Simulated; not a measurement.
Starting geometry of a relaxation of a model of amorphous Si38O78 on silicon (001), as a machine-learned potential (CHGNet) left it. It is a model cell: composition and starting density were chosen by hand.

```yaml
crystal:
  lattice:
    - [11.60362, 0.00000, 0.00000]
    - [0.00000, 11.60362, 0.00000]
    - [0.00000, 0.00000, 26.33226]
  atoms:
    - { symbol: Si, position: [0.17531, 0.04818, 0.01755] }
    - { symbol: Si, position: [0.16285, 0.25581, 0.00821] }
    - { symbol: Si, position: [0.18166, 0.66048, 0.02099] }
    - { symbol: Si, position: [0.48911, 0.97789, 0.00987] }
    - { symbol: Si, position: [0.51164, 0.36438, 0.02493] }
    - { symbol: Si, position: [0.49610, 0.72480, 0.96802] }
    - { symbol: Si, position: [0.84327, 0.06044, 0.01569] }
    - { symbol: Si, position: [0.83470, 0.26591, 0.02120] }
    - { symbol: Si, position: [0.83524, 0.67487, 0.01376] }
    - { symbol: Si, position: [0.00552, 0.00804, 0.06555] }
    - { symbol: Si, position: [0.00738, 0.31922, 0.06146] }
    - { symbol: Si, position: [0.00299, 0.66247, 0.06399] }
    - { symbol: Si, position: [0.33654, 0.00329, 0.06629] }
    - { symbol: Si, position: [0.33116, 0.32677, 0.06088] }
    - { symbol: Si, position: [0.33907, 0.66359, 0.07410] }
    - { symbol: Si, position: [0.66560, 0.99806, 0.05723] }
    - { symbol: Si, position: [0.67830, 0.33112, 0.06950] }
    - { symbol: Si, position: [0.66356, 0.66676, 0.05976] }
    - { symbol: Si, position: [0.00151, 0.16628, 0.12000] }
    - { symbol: Si, position: [0.00042, 0.49245, 0.11344] }
    - { symbol: Si, position: [0.00029, 0.83385, 0.11458] }
    - { symbol: Si, position: [0.33677, 0.16798, 0.11681] }
    - { symbol: Si, position: [0.33116, 0.49086, 0.11713] }
    - { symbol: Si, position: [0.33172, 0.83636, 0.11852] }
    - { symbol: Si, position: [0.66414, 0.15850, 0.11535] }
    - { symbol: Si, position: [0.66846, 0.50466, 0.11498] }
    - { symbol: Si, position: [0.66617, 0.83416, 0.11248] }
    - { symbol: Si, position: [0.17026, 0.16462, 0.16931] }
    - { symbol: Si, position: [0.16425, 0.49829, 0.16770] }
    - { symbol: Si, position: [0.16351, 0.83303, 0.16917] }
    - { symbol: Si, position: [0.50105, 0.16566, 0.16792] }
    - { symbol: Si, position: [0.50024, 0.50179, 0.16714] }
    - { symbol: Si, position: [0.50072, 0.83335, 0.16790] }
    - { symbol: Si, position: [0.83029, 0.16256, 0.16821] }
    - { symbol: Si, position: [0.83445, 0.50090, 0.16633] }
    - { symbol: Si, position: [0.83226, 0.83204, 0.16622] }
    - { symbol: Si, position: [0.16401, 0.99882, 0.22163] }
    - { symbol: Si, position: [0.16996, 0.33226, 0.21868] }
    - { symbol: Si, position: [0.16358, 0.66497, 0.22109] }
    - { symbol: Si, position: [0.49923, 0.00004, 0.21988] }
    - { symbol: Si, position: [0.50128, 0.33501, 0.21772] }
    - { symbol: Si, position: [0.49798, 0.66706, 0.22080] }
    - { symbol: Si, position: [0.83128, 0.99683, 0.22016] }
    - { symbol: Si, position: [0.82921, 0.33293, 0.21674] }
    - { symbol: Si, position: [0.83249, 0.66599, 0.22007] }
    - { symbol: Si, position: [0.99524, 0.99637, 0.27374] }
    - { symbol: Si, position: [0.99822, 0.32832, 0.26567] }
    - { symbol: Si, position: [0.99713, 0.66165, 0.27407] }
    - { symbol: Si, position: [0.33277, 0.00190, 0.27215] }
    - { symbol: Si, position: [0.33799, 0.33509, 0.27028] }
    - { symbol: Si, position: [0.33050, 0.66639, 0.27358] }
    - { symbol: Si, position: [0.66496, 0.00198, 0.27175] }
    - { symbol: Si, position: [0.66399, 0.33616, 0.26962] }
    - { symbol: Si, position: [0.66463, 0.66917, 0.27276] }
    - { symbol: Si, position: [0.99802, 0.16920, 0.32116] }
    - { symbol: Si, position: [0.99889, 0.48499, 0.32181] }
    - { symbol: Si, position: [0.99057, 0.82836, 0.32700] }
    - { symbol: Si, position: [0.33651, 0.17019, 0.32301] }
    - { symbol: Si, position: [0.33185, 0.49516, 0.32541] }
    - { symbol: Si, position: [0.33494, 0.83788, 0.32430] }
    - { symbol: Si, position: [0.66124, 0.17093, 0.32138] }
    - { symbol: Si, position: [0.66278, 0.50014, 0.32509] }
    - { symbol: Si, position: [0.65858, 0.84001, 0.32500] }
    - { symbol: Si, position: [0.16538, 0.21286, 0.36698] }
    - { symbol: Si, position: [0.16373, 0.41731, 0.36498] }
    - { symbol: Si, position: [0.16560, 0.84609, 0.37181] }
    - { symbol: Si, position: [0.50136, 0.16702, 0.37639] }
    - { symbol: Si, position: [0.49553, 0.49355, 0.37772] }
    - { symbol: Si, position: [0.49518, 0.83877, 0.38060] }
    - { symbol: Si, position: [0.82929, 0.23076, 0.36097] }
    - { symbol: Si, position: [0.83468, 0.43643, 0.36907] }
    - { symbol: Si, position: [0.81813, 0.82337, 0.37959] }
    - { symbol: Si, position: [0.17801, 0.08623, 0.43496] }
    - { symbol: Si, position: [0.15052, 0.44410, 0.44989] }
    - { symbol: Si, position: [0.22046, 0.68896, 0.46505] }
    - { symbol: Si, position: [0.52002, 0.01620, 0.43631] }
    - { symbol: Si, position: [0.51302, 0.32886, 0.42818] }
    - { symbol: Si, position: [0.53973, 0.66185, 0.42144] }
    - { symbol: Si, position: [0.79402, 0.95952, 0.44545] }
    - { symbol: Si, position: [0.88388, 0.41031, 0.45236] }
    - { symbol: Si, position: [0.74049, 0.64389, 0.40468] }
    - { symbol: Si, position: [0.84935, 0.86515, 0.86063] }
    - { symbol: Si, position: [0.81614, 0.18829, 0.58640] }
    - { symbol: Si, position: [0.09895, 0.44432, 0.68167] }
    - { symbol: Si, position: [0.46131, 0.67387, 0.50360] }
    - { symbol: Si, position: [0.83295, 0.79130, 0.53977] }
    - { symbol: Si, position: [0.35356, 0.47369, 0.57112] }
    - { symbol: Si, position: [0.43330, 0.19372, 0.95205] }
    - { symbol: Si, position: [0.45548, 0.36277, 0.77777] }
    - { symbol: Si, position: [0.70136, 0.32855, 0.80349] }
    - { symbol: Si, position: [0.36306, 0.74729, 0.69537] }
    - { symbol: Si, position: [0.27979, 0.57390, 0.92683] }
    - { symbol: Si, position: [0.63548, 0.73009, 0.86781] }
    - { symbol: Si, position: [0.68405, 0.39320, 0.52911] }
    - { symbol: Si, position: [0.15631, 0.01484, 0.66130] }
    - { symbol: Si, position: [0.10602, 0.51960, 0.60003] }
    - { symbol: Si, position: [0.99526, 0.61603, 0.50772] }
    - { symbol: Si, position: [0.58070, 0.81425, 0.53690] }
    - { symbol: Si, position: [0.95013, 0.15332, 0.48425] }
    - { symbol: Si, position: [0.47017, 0.88431, 0.60349] }
    - { symbol: Si, position: [0.08208, 0.24488, 0.92549] }
    - { symbol: Si, position: [0.59869, 0.09177, 0.62944] }
    - { symbol: Si, position: [0.19083, 0.75933, 0.85168] }
    - { symbol: Si, position: [0.05253, 0.84244, 0.78414] }
    - { symbol: Si, position: [0.20523, 0.94430, 0.74195] }
    - { symbol: Si, position: [0.83924, 0.61823, 0.89889] }
    - { symbol: Si, position: [0.91961, 0.33929, 0.75697] }
    - { symbol: Si, position: [0.31274, 0.31806, 0.51560] }
    - { symbol: Si, position: [0.43141, 0.98476, 0.80496] }
    - { symbol: Si, position: [0.94242, 0.13554, 0.68597] }
    - { symbol: Si, position: [0.57539, 0.14911, 0.74461] }
    - { symbol: Si, position: [0.41501, 0.09383, 0.54933] }
    - { symbol: Si, position: [0.30962, 0.33023, 0.87402] }
    - { symbol: Si, position: [0.43505, 0.78719, 0.79868] }
    - { symbol: Si, position: [0.15858, 0.89218, 0.95150] }
    - { symbol: Si, position: [0.93688, 0.01869, 0.93956] }
    - { symbol: Si, position: [0.90732, 0.38126, 0.86535] }
    - { symbol: Si, position: [0.94510, 0.87700, 0.67644] }
    - { symbol: Si, position: [0.34527, 0.48066, 0.68828] }
    - { symbol: O, position: [0.17946, 0.27858, 0.88164] }
    - { symbol: O, position: [0.23949, 0.54918, 0.46115] }
    - { symbol: O, position: [0.19664, 0.63608, 0.88484] }
    - { symbol: O, position: [0.34335, 0.36080, 0.81512] }
    - { symbol: O, position: [0.10137, 0.70471, 0.49930] }
    - { symbol: O, position: [0.52735, 0.70837, 0.83108] }
    - { symbol: O, position: [0.78630, 0.38711, 0.76031] }
    - { symbol: O, position: [0.30782, 0.74148, 0.81669] }
    - { symbol: O, position: [0.87175, 0.07928, 0.44415] }
    - { symbol: O, position: [0.01714, 0.90273, 0.94691] }
    - { symbol: O, position: [0.40038, 0.23030, 0.89321] }
    - { symbol: O, position: [0.52604, 0.29187, 0.96929] }
    - { symbol: O, position: [0.66101, 0.00298, 0.44946] }
    - { symbol: O, position: [0.32958, 0.73923, 0.49605] }
    - { symbol: O, position: [0.91503, 0.52106, 0.86992] }
    - { symbol: O, position: [0.83999, 0.97822, 0.89763] }
    - { symbol: O, position: [0.75656, 0.30865, 0.57029] }
    - { symbol: O, position: [0.97694, 0.34549, 0.81347] }
    - { symbol: O, position: [0.23002, 0.54591, 0.57421] }
    - { symbol: O, position: [0.94572, 0.28946, 0.46863] }
    - { symbol: O, position: [0.50598, 0.15495, 0.59093] }
    - { symbol: O, position: [0.90383, 0.14171, 0.54286] }
    - { symbol: O, position: [0.05938, 0.91418, 0.64217] }
    - { symbol: O, position: [0.67729, 0.19658, 0.78284] }
    - { symbol: O, position: [0.18267, 0.77972, 0.98595] }
    - { symbol: O, position: [0.32042, 0.61687, 0.68705] }
    - { symbol: O, position: [0.40359, 0.79541, 0.64070] }
    - { symbol: O, position: [0.71382, 0.61309, 0.86957] }
    - { symbol: O, position: [0.61702, 0.15434, 0.68477] }
    - { symbol: O, position: [0.91938, 0.20593, 0.73832] }
    - { symbol: O, position: [0.20402, 0.55267, 0.97813] }
    - { symbol: O, position: [0.45150, 0.85043, 0.98617] }
    - { symbol: O, position: [0.37253, 0.97623, 0.57945] }
    - { symbol: O, position: [0.00970, 0.50258, 0.46547] }
    - { symbol: O, position: [0.02430, 0.11686, 0.91444] }
    - { symbol: O, position: [0.46602, 0.05555, 0.49455] }
    - { symbol: O, position: [0.54767, 0.65577, 0.01722] }
    - { symbol: O, position: [0.97124, 0.33108, 0.91529] }
    - { symbol: O, position: [0.82900, 0.89959, 0.49995] }
    - { symbol: O, position: [0.38786, 0.44132, 0.63153] }
    - { symbol: O, position: [0.89141, 0.00510, 0.69426] }
    - { symbol: O, position: [0.46253, 0.74955, 0.73915] }
    - { symbol: O, position: [0.08184, 0.10844, 0.48134] }
    - { symbol: O, position: [0.57617, 0.39298, 0.80781] }
    - { symbol: O, position: [0.46643, 0.23762, 0.75025] }
    - { symbol: O, position: [0.59719, 0.75403, 0.92620] }
    - { symbol: O, position: [0.53511, 0.02154, 0.76185] }
    - { symbol: O, position: [0.88235, 0.20834, 0.64000] }
    - { symbol: O, position: [0.55617, 0.96101, 0.64091] }
    - { symbol: O, position: [0.22497, 0.41674, 0.70652] }
    - { symbol: O, position: [0.31197, 0.18848, 0.54175] }
    - { symbol: O, position: [0.39784, 0.32062, 0.46624] }
    - { symbol: O, position: [0.00199, 0.55165, 0.56211] }
    - { symbol: O, position: [0.30314, 0.01235, 0.77691] }
    - { symbol: O, position: [0.44562, 0.55890, 0.54297] }
    - { symbol: O, position: [0.20889, 0.86528, 0.89368] }
    - { symbol: O, position: [0.17999, 0.34339, 0.49152] }
    - { symbol: O, position: [0.71939, 0.08946, 0.59797] }
    - { symbol: O, position: [0.25664, 0.82391, 0.71624] }
    - { symbol: O, position: [0.70412, 0.75815, 0.56037] }
    - { symbol: O, position: [0.32480, 0.44919, 0.90595] }
    - { symbol: O, position: [0.89467, 0.74573, 0.88809] }
    - { symbol: O, position: [0.99151, 0.80733, 0.72713] }
    - { symbol: O, position: [0.79330, 0.45166, 0.49539] }
    - { symbol: O, position: [0.87369, 0.68128, 0.50327] }
    - { symbol: O, position: [0.19069, 0.73240, 0.40858] }
    - { symbol: O, position: [0.39683, 0.64992, 0.93826] }
    - { symbol: O, position: [0.07978, 0.13409, 0.67272] }
    - { symbol: O, position: [0.99361, 0.41824, 0.71883] }
    - { symbol: O, position: [0.14977, 0.95812, 0.41150] }
    - { symbol: O, position: [0.93904, 0.89693, 0.81549] }
    - { symbol: O, position: [0.71508, 0.83549, 0.84447] }
    - { symbol: O, position: [0.09052, 0.57740, 0.65755] }
    - { symbol: O, position: [0.77258, 0.33623, 0.85734] }
    - { symbol: O, position: [0.82726, 0.59548, 0.95936] }
    - { symbol: O, position: [0.09206, 0.38593, 0.62339] }
    - { symbol: O, position: [0.48872, 0.06631, 0.95743] }
    - { symbol: O, position: [0.44002, 0.45675, 0.73256] }
```

Calculation: PBE, scalar-relativistic without spin-orbit coupling (plane waves to 420 eV, PAW). Sampling: the zone centre alone; Fermi-Dirac width 0.05 eV; no spin polarisation. One k-point is coarse where levels lie close to the Fermi energy, as here: forces can move by some tenths of an eV/Å on a denser mesh. The cell may change along c alone.

Neighbours within Si-Si 2.60 Å, Si-O 2.00 Å, O-O 1.58 Å count as bonded. Two cations that share two anions don't count as bonded, nor two that share one unless they lie closer than Si-Si 2.38 Å.

### Question
What does the relaxation do?

### Answer
The energy falls by 28 meV/atom in 60 steps, and the largest force component goes from 1.57 to 0.027 eV/Å. The calculation finished and met its thresholds. The volume changes by -3.0 %, to 3440.7 Å³ (the energy change holds a step of up to some meV/atom where a fresh plane-wave basis is taken at the new cell). Stress components of up to 2.3 GPa stay. Mean coordination at one set of cut-offs (metal atoms count anions alone where O, N, F or Cl are present; crystal and film together): Si 3.86 to 3.91, O 2.01 to 2.01. A later run seeded with moments kept them and lay lower, so this end isn't the lowest state found.

### Question
How do the atoms move (Å, apart from the cell's own change and a common shift)?

### Answer

```csv
atom,dx,dy,dz
Si23,1.10,-0.32,-1.07
Si81,-0.37,0.80,1.27
Si5,0.87,0.85,-0.39
Si118,0.09,0.34,-0.91
Si15,-0.55,-0.58,0.48
O182,-0.22,0.22,-0.84
O160,-0.08,0.24,-0.86
O184,0.46,0.55,0.53
O185,0.43,0.37,0.65
Si85,0.35,-0.66,0.43
Si104,-0.27,0.07,-0.75
O133,0.44,-0.35,0.57
Si86,0.26,0.48,0.55
O136,-0.62,0.39,-0.24
O130,-0.39,0.03,0.67
O141,-0.14,0.75,-0.08
Si98,0.48,-0.59,0.02
O142,0.24,0.37,-0.62
Si88,0.13,0.48,0.55
O190,-0.27,-0.12,-0.67
O196,0.16,0.46,0.51
Si94,-0.27,0.46,-0.44
O174,-0.03,-0.43,0.53
Si83,-0.37,0.55,-0.17
O179,0.32,0.25,0.52
O124,0.36,-0.05,0.54
O181,0.12,-0.18,-0.61
O167,-0.37,0.52,-0.11
Si75,0.35,-0.01,0.53
O158,0.13,0.44,0.45
O159,-0.29,-0.36,0.43
Si95,0.03,0.44,-0.44
O169,-0.17,0.30,0.52
O187,-0.16,0.30,-0.51
O137,-0.22,-0.54,0.18
O131,0.13,0.57,-0.11
O178,0.12,0.18,-0.55
Si14,0.06,-0.47,-0.32
Si87,-0.18,-0.34,0.40
Si110,-0.16,0.28,-0.45
Si70,0.14,0.12,-0.52
Si8,0.12,-0.27,0.45
O146,0.37,-0.25,-0.29
O156,-0.12,0.48,0.13
O151,0.05,0.32,-0.40
O177,-0.15,0.35,-0.33
O188,-0.15,0.14,0.46
O155,-0.35,-0.16,-0.32
Si84,-0.15,0.16,0.44
Si73,-0.39,0.23,-0.19
O195,-0.13,0.03,0.47
O139,0.11,0.28,-0.36
Si82,-0.02,-0.16,-0.44
Si105,-0.03,0.05,-0.46
O197,-0.17,0.15,0.40
O135,0.18,-0.18,-0.38
Si77,0.25,0.02,0.37
O123,-0.03,-0.38,0.23
O170,-0.28,-0.26,-0.23
Si97,0.19,0.18,0.35
Si9,-0.09,0.34,-0.25
Si99,-0.17,0.39,-0.08
O128,-0.28,0.31,0.09
Si57,0.07,-0.07,0.42
O194,0.25,0.27,-0.21
Si100,0.18,-0.14,-0.36
O193,-0.19,-0.32,0.20
O166,-0.29,0.04,-0.29
O157,-0.24,-0.23,0.25
O168,0.10,-0.01,-0.39
Si79,-0.04,0.20,0.34
Si117,-0.19,-0.31,0.14
O140,-0.24,-0.08,-0.30
Si80,0.11,0.35,-0.13
Si72,-0.04,0.11,0.37
O152,0.01,-0.29,-0.25
Si66,0.18,-0.02,0.34
O138,-0.12,-0.25,0.26
Si38,0.27,0.15,-0.23
Si24,0.05,-0.36,0.06
Si119,-0.14,0.06,0.34
Si112,-0.22,-0.21,-0.21
Si29,0.15,0.28,-0.17
O132,-0.10,0.00,0.34
Si47,0.23,0.02,-0.27
Si96,-0.13,-0.06,0.32
Si13,0.00,-0.34,0.05
Si64,0.21,0.13,-0.24
O153,0.07,0.31,0.10
O171,0.14,0.00,0.30
O134,-0.11,-0.31,-0.04
O192,-0.14,0.10,0.28
Si102,-0.12,0.06,-0.29
O189,0.24,0.19,0.09
O148,-0.20,0.04,-0.23
Si113,-0.16,-0.04,0.26
O163,-0.11,-0.20,0.21
Si90,-0.15,-0.23,0.13
O173,-0.23,-0.10,-0.17
Si106,0.06,-0.07,-0.28
Si91,0.11,0.02,-0.27
O127,-0.13,0.10,-0.24
O162,-0.24,0.13,-0.09
Si2,-0.07,-0.25,0.13
Si22,-0.01,-0.28,-0.02
Si78,-0.11,-0.17,0.19
O126,-0.12,-0.20,0.16
Si32,0.13,-0.20,-0.15
Si18,-0.01,-0.17,-0.22
Si116,-0.05,-0.23,-0.15
Si55,0.18,0.00,-0.20
Si109,-0.18,0.05,-0.20
Si12,-0.26,-0.05,-0.07
Si27,0.11,-0.25,0.00
Si111,-0.18,0.04,-0.19
O143,-0.20,-0.16,-0.05
Si58,0.25,-0.03,0.00
Si107,-0.12,-0.19,0.12
O129,-0.08,-0.23,-0.03
Si1,0.00,-0.24,0.02
O172,-0.08,-0.07,0.22
Si46,0.10,-0.16,0.15
Si7,0.00,-0.24,-0.01
O149,0.02,-0.03,-0.24
O191,-0.07,-0.09,-0.21
Si71,0.07,0.02,-0.22
Si16,0.07,-0.22,0.01
Si67,0.18,0.04,0.14
O120,-0.21,0.06,0.08
Si3,-0.22,-0.05,0.04
Si89,-0.11,-0.08,0.18
Si6,-0.04,0.20,-0.08
Si69,0.01,-0.14,0.16
Si68,0.14,-0.15,0.06
O164,-0.11,0.11,-0.15
Si63,0.03,-0.12,0.18
O121,0.16,0.05,0.13
O183,0.04,0.17,-0.12
Si108,-0.07,-0.14,0.13
Si10,0.00,-0.20,0.05
Si56,0.11,-0.04,-0.17
Si33,0.10,-0.17,0.00
O186,-0.11,0.13,0.10
Si101,-0.12,-0.12,0.10
Si48,0.07,0.06,0.17
Si42,0.04,-0.18,-0.03
Si19,-0.03,-0.17,0.08
O154,0.01,-0.17,0.07
Si43,0.08,-0.13,0.11
Si41,0.10,-0.13,-0.09
Si26,0.18,-0.04,0.01
Si40,0.07,-0.16,0.03
Si25,-0.02,-0.18,-0.01
O161,0.01,0.10,-0.15
Si31,-0.01,-0.18,0.01
Si103,-0.10,0.01,-0.15
Si11,0.09,-0.06,0.15
Si52,0.05,-0.15,0.08
Si74,0.08,0.14,0.07
Si21,0.04,-0.15,0.07
O147,0.00,-0.07,-0.16
Si34,-0.03,-0.15,0.06
Si50,0.14,-0.04,-0.07
Si59,0.14,-0.07,0.02
Si45,0.08,-0.06,0.12
Si93,-0.02,-0.09,-0.13
Si76,0.05,-0.13,-0.06
O144,0.09,-0.02,0.12
Si36,0.05,-0.11,0.09
Si35,0.11,-0.05,0.07
O125,-0.13,-0.02,-0.04
Si44,0.07,-0.11,0.01
O150,-0.13,0.04,0.00
Si49,0.09,-0.07,0.05
Si39,0.02,0.06,0.11
Si17,0.03,-0.10,0.07
Si61,0.08,-0.10,0.02
O180,-0.10,0.08,0.02
Si114,-0.06,-0.02,-0.11
Si53,0.07,-0.10,-0.03
Si62,0.02,-0.11,-0.04
O165,0.03,-0.10,-0.07
Si65,0.06,0.10,-0.04
Si60,0.04,-0.06,0.09
Si92,-0.07,0.09,-0.01
O122,-0.05,0.05,-0.09
Si37,0.07,0.00,0.09
Si115,-0.07,-0.08,0.01
Si54,0.03,-0.08,0.07
O175,-0.09,0.00,-0.06
Si30,0.07,0.00,0.07
Si51,0.06,-0.06,0.06
Si4,0.06,0.07,0.03
O145,0.04,0.02,-0.09
O176,0.03,0.06,0.03
Si20,0.06,0.00,0.02
Si28,0.02,0.00,0.01
```
